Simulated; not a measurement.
**Thickness series in GaN**

Start from GaN in the rock salt structure (space group Fm-3m, No. 225; a = 4.219 Å). Axes: x, y, z lie along the cube axes.

Free-standing slabs (2 atom(s) a layer) normal to the z axis with 15 Å of vacuum; in-plane cell held at bulk.

All numbers come from Kohn–Sham DFT with the PBEsol functional, run with PAW and 420 eV plane waves, no spin-orbit coupling.

Notes on the quantities. excess energy per area of both faces: slab less bulk energy over the cell's area: twice a surface energy; uncertain by up to 0.3 J/m²; layer's space group: with vacuum.

```csv
variant,band gap,excess energy per area of both faces,layer's space group,thickness between the outermost nuclei
base,0.54 eV,–,–,–
1 layer,zero,–,P4/mmm (No. 123),–
2 layers,0.83 eV,2.05 J/m²,P4/nmm (No. 129),2.15 Å
3 layers,zero,2.1 J/m²,P4/mmm (No. 123),4.23 Å
4 layers,(withheld),2.11 J/m²,P4/nmm (No. 129),6.34 Å
5 layers,zero,2.1 J/m²,P4/mmm (No. 123),8.46 Å
6 layers,(withheld),2.11 J/m²,P4/nmm (No. 129),10.56 Å
7 layers,zero,2.1 J/m²,P4/mmm (No. 123),12.67 Å
```

### Question
Complete the table.

### Answer

- 4 layers, band gap: 0.33 eV
- 6 layers, band gap: 0.19 eV

The excess energy carries the mismatch between the slab's and the bulk's meshes. Whether these cells are dynamically stable was not tested. All final runs are without spin polarisation. This is not the structure that GaN has at room temperature and ambient pressure. The zero or small gap of GaN can change with the level of theory.
